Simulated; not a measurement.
```
Hf
1.0
    3.17302     0.00000     0.00000
   -1.58651     2.74792     0.00000
    0.00000     0.00000    31.01663
Hf
12
Direct
  0.00000   0.00000   0.00000
  0.33333   0.66667   0.08320
  0.66667   0.33333   0.16641
  0.00000   0.00000   0.25000
  0.33333   0.66667   0.33359
  0.66667   0.33333   0.41680
  0.00000   0.00000   0.50000
  0.66667   0.33333   0.58320
  0.33333   0.66667   0.66641
  0.00000   0.00000   0.75000
  0.66667   0.33333   0.83359
  0.33333   0.66667   0.91680
```

The numbers are results of PBE (plane waves to 420 eV, PAW), not measurements. Spin–orbit coupling is left out. Its k-point mesh 27×27×4, Fermi–Dirac width 0.1 eV.

Task: This stack holds a planar fault. Which, and at what energy?

Result: 2 × twin boundary in 3C of Hf (in a parent form that need not be the stable one), layers hccccchccccc; about -75 mJ/m² each.
